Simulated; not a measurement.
## A self-consistent single point of CsSnI3 (Pnma, 20 atoms in the cell) with the unnamed code

Method: PBE, PAW files (plane waves; the unnamed code).

Input:

Unnamed-code input:
```yaml
crystal:
  lattice:
    - [10.756635, 0.000000, 0.000000]
    - [0.000000, 4.854512, 0.000000]
    - [0.000000, 0.000000, 18.234069]
  atoms:
    - { symbol: Cs, position_ang: [6.283488, 1.213628, 3.097968] }
    - { symbol: Cs, position_ang: [4.473147, 3.640884, 15.136101] }
    - { symbol: Cs, position_ang: [9.851464, 3.640884, 12.215003] }
    - { symbol: Cs, position_ang: [0.905171, 1.213628, 6.019066] }
    - { symbol: Sn, position_ang: [9.050202, 1.213628, 17.105380] }
    - { symbol: Sn, position_ang: [1.706433, 3.640884, 1.128689] }
    - { symbol: Sn, position_ang: [7.084750, 3.640884, 7.988346] }
    - { symbol: Sn, position_ang: [3.671885, 1.213628, 10.245723] }
    - { symbol: I, position_ang: [5.667133, 3.640884, 11.224893] }
    - { symbol: I, position_ang: [5.089502, 1.213628, 7.009176] }
    - { symbol: I, position_ang: [10.467819, 1.213628, 2.107858] }
    - { symbol: I, position_ang: [0.288816, 3.640884, 16.126211] }
    - { symbol: I, position_ang: [8.540876, 3.640884, 5.312678] }
    - { symbol: I, position_ang: [2.215759, 1.213628, 12.921391] }
    - { symbol: I, position_ang: [7.594077, 1.213628, 14.429713] }
    - { symbol: I, position_ang: [3.162558, 3.640884, 3.804356] }
    - { symbol: I, position_ang: [7.165102, 3.640884, 18.209088] }
    - { symbol: I, position_ang: [3.591533, 1.213628, 0.024981] }
    - { symbol: I, position_ang: [8.969850, 1.213628, 9.092054] }
    - { symbol: I, position_ang: [1.786785, 3.640884, 9.142015] }
basis:
  ecutwfc: 420.0
kpoints:
  mp_grid:
    grid: [2, 3, 1]
hamiltonian:
  xc: pbe
  pseudopotentials:
    paw: { folder: ./paw }
    kind: paw
scf:
  occupations:
    method: fixed
output:
  forces: true
  eigenvalues: true
  stress: true
```

Output, abridged:

```
WARN dft: RAYON_NUM_THREADS=1 ignored (pool sized by the plan → 1); use --threads N
Pseudopotentials: kind: paw
Pseudopotential: Cs, paw, valence charge 9
Pseudopotential: Sn, paw, valence charge 14
Pseudopotential: I, paw, valence charge 17
Crystal: 20 atoms, lattice volume = 952.151 Å³
Basis set: ecut = 420 eV, 18583 PW (Γ), exchange–correlation on 144×72×250 points (8 copies of the dense FFT grid, shifted against one another)
Bands: 178, of which v1, the nominal top of the filled ones, is band 148 counted from 1 (147 counted from 0)
Symmetry: 8 space group operations
Space group: Pnma (ITA 62), of the structure as read, at distance tolerance 9.8e-5 Å
k-points: 4 of 6
Initial density: superposition of atomic densities (chi_scale 0.1, normalization cell, long waves kept (reshape's long-wave potential 0.10 eV rms))
Initial wavefunctions: pseudopotential atomic-orbital guess
Eigensolver: davidson
Functional: x = pbe(κ = 0.804, μ = 0.2195149727645171), c = pbe(β = 0.06672455060314922)
SCF iter   1: F=—  HF=-136962.907176 eV  |F-HF|=—  |Δ(HF+E_count)|=         —  Δρ=2.54e-2  dr2=1.67e1  ethr=3.10e-3  ⟨swp⟩=5.8  Hψ=2353  notcnv=0  defer=103
all-band conjugate gradients solve this SCF's bands
preconditioner: auto → Resta (q_TF=auto, 2.246 Å⁻¹)
SCF iter   2: F=—  HF=-136957.632462 eV  |F-HF|=—  |Δ(HF+E_count)|=    5.27e0  Δρ=1.04e-2  dr2=3.33e0  ethr=3.10e-3  ⟨swp⟩=3.8  Hψ=1296  notcnv=0  defer=103
SCF iter   3: F=—  HF=-136956.366464 eV  |F-HF|=—  |Δ(HF+E_count)|=    1.27e0  Δρ=3.19e-3  dr2=3.30e-1  ethr=1.12e-3  ⟨swp⟩=3.5  Hψ=993  notcnv=0  defer=110
SCF iter   4: F=—  HF=-136956.269807 eV  |F-HF|=—  |Δ(HF+E_count)|=   9.67e-2  Δρ=1.30e-3  dr2=3.15e-2  ethr=1.12e-4  ⟨swp⟩=3.0  Hψ=1013  notcnv=0  defer=112
SCF iter   5: F=—  HF=-136956.270240 eV  |F-HF|=—  |Δ(HF+E_count)|=   4.33e-4  Δρ=4.27e-4  dr2=3.13e-3  ethr=1.06e-5  ⟨swp⟩=3.5  Hψ=1275  notcnv=0  defer=112
SCF iter   6: F=—  HF=-136956.270768 eV  |F-HF|=—  |Δ(HF+E_count)|=   5.29e-4  Δρ=1.27e-4  dr2=2.40e-4  ethr=1.06e-6  ⟨swp⟩=2.0  Hψ=1131  notcnv=0  defer=112
SCF iter   7: F=—  HF=-136956.271124 eV  |F-HF|=—  |Δ(HF+E_count)|=   3.56e-4  Δρ=3.92e-5  dr2=3.03e-5  ethr=8.11e-8  ⟨swp⟩=2.2  Hψ=1204  notcnv=0  defer=112
SCF iter   8: F=—  HF=-136956.271149 eV  |F-HF|=—  |Δ(HF+E_count)|=   2.48e-5  Δρ=1.49e-5  dr2=5.39e-6  ethr=1.02e-8  ⟨swp⟩=2.0  Hψ=1252  notcnv=0  defer=110
SCF iter   9: F=—  HF=-136956.271155 eV  |F-HF|=—  |Δ(HF+E_count)|=   5.88e-6  Δρ=5.66e-6  dr2=4.74e-7  ethr=1.82e-9  ⟨swp⟩=2.0  Hψ=1043  notcnv=0  defer=110
SCF iter  10: F=-136956.271155 eV  HF=-136956.271155 eV  |F-HF|=1.08e-8  |Δ(HF+E_count)|=   5.92e-7  Δρ=1.94e-6  dr2=6.64e-8  ethr=3.38e-11  ⟨swp⟩=22.8  Hψ=5600  notcnv=0
SCF 1 converged in 10 iterations: F = -136956.271155 eV  dr2 = 6.64e-8
SCF converged after 10 iterations
Free energy (F): -136956.271155 eV
Harris-Foulkes:  -136956.271155 eV  (|F-HF|=1.08e-8)
Internal energy: -136956.271155 eV  (E = F + TS)
E sigma→0 (E₀):  -136956.271155 eV
Fermi energy:    4.018936 eV
--- Per-component energies (eV) ---
  E_band       = -5669.230304
  E_kinetic    = 3137.291826
  E_local      = -36890.961301  (includes V_loc(G=0)·N_el)
  E_nonlocal   = 2055.081167
  E_hartree    = 16739.480581
  E_xc         = -2512.583583
  E_vxc        = -2196.669928  (∫ρ·V_xc dr)
  E_paw        = -95115.505277  (= ΣΔE_a)
  E_vpaw       = -5252.913709  (= ΣTr[D̂ρ^β])
  E_aug_tail   = -0.028730  (compensation charges beyond the density's cutoff)
  E_ewald      = -24369.045840
  E_smearing   = -0.000000  (= −TS)
  E_closure    = -0.000000  (closes the sum)
  Σ components = -136956.271155   (vs F -136956.271155, Δ=0.00e0)
--- Forces (eV/Å), atoms counted from 1 ---
  atom   1  Cs    -0.01118989     0.00000000     0.00767942
  atom   2  Cs     0.01118989     0.00000000    -0.00767942
  atom   3  Cs     0.01118989     0.00000000     0.00767942
  atom   4  Cs    -0.01118989    -0.00000000    -0.00767942
  atom   5  Sn    -0.01937191     0.00000000    -0.04338191
  atom   6  Sn     0.01937191     0.00000000     0.04338191
  atom   7  Sn     0.01937191     0.00000000    -0.04338191
  atom   8  Sn    -0.01937191     0.00000000     0.04338191
  atom   9  I     -0.07700111     0.00000000    -0.13433349
  atom  10  I      0.07700111     0.00000000     0.13433349
  atom  11  I      0.07700111     0.00000000    -0.13433349
  atom  12  I     -0.07700111     0.00000000     0.13433349
  atom  13  I     -0.04912662     0.00000000     0.09070304
  atom  14  I      0.04912662     0.00000000    -0.09070304
  atom  15  I      0.04912662     0.00000000     0.09070304
  atom  16  I     -0.04912662     0.00000000    -0.09070304
  atom  17  I      0.07904858     0.00000000    -0.03904572
  atom  18  I     -0.07904858     0.00000000     0.03904572
  atom  19  I     -0.07904858     0.00000000    -0.03904572
  atom  20  I      0.07904858    -0.00000000     0.03904572
  max |Σ_I F_I| component: 2.78e-17 eV/Å
--- Stress (GPa, compression-positive) ---
       -0.271379       0.000000       0.000000
        0.000000      -0.323272       0.000000
        0.000000       0.000000      -0.380842
  P = ⅓ Tr σ = -0.3252 GPa (-3.252 kbar)
  The stress holds the Pulay correction. Without it, at fixed plane waves, as pw.x and ABINIT print it: P = -0.3316 GPa
--- Band table (eV) ---
  k-point 0: bands = ["-39.8591", "-39.8591", "-39.8591", "-39.8591", "-39.8590", "-39.8590", "-39.8590", "-39.8590", "-39.8390", "-39.8390", "-39.8390", "-39.8390", "-39.8362", "-39.8362", "-39.8362", "-39.8362", "-39.8312", "-39.8312", "-39.8312", [...]
  k-point 1: bands = ["-39.8591", "-39.8591", "-39.8591", "-39.8591", "-39.8589", "-39.8589", "-39.8589", "-39.8589", "-39.8391", "-39.8391", "-39.8390", "-39.8390", "-39.8362", "-39.8362", "-39.8362", "-39.8362", "-39.8312", "-39.8312", "-39.8311", [...]
  k-point 2: bands = ["-39.8591", "-39.8591", "-39.8591", "-39.8591", "-39.8590", "-39.8590", "-39.8590", "-39.8590", "-39.8391", "-39.8391", "-39.8390", "-39.8390", "-39.8362", "-39.8362", "-39.8362", "-39.8362", "-39.8312", "-39.8312", "-39.8312", [...]
  k-point 3: bands = ["-39.8591", "-39.8591", "-39.8591", "-39.8591", "-39.8589", "-39.8589", "-39.8589", "-39.8589", "-39.8391", "-39.8391", "-39.8390", "-39.8390", "-39.8362", "-39.8362", "-39.8362", "-39.8362", "-39.8312", "-39.8312", "-39.8311", [...]
```

The run converged in 10 iterations.

The starting cell comes from a database of computed structures (which also holds hypothetical and non-ambient phases and stackings), without a prior relaxation at this level. Its lattice was rescaled by a random factor within 2.5 % of one. Spin-orbit coupling is off. The unnamed code's pressure includes its estimate of the finite-basis (Pulay) stress.

Cost on one core of a shared machine: roughly 30 s.
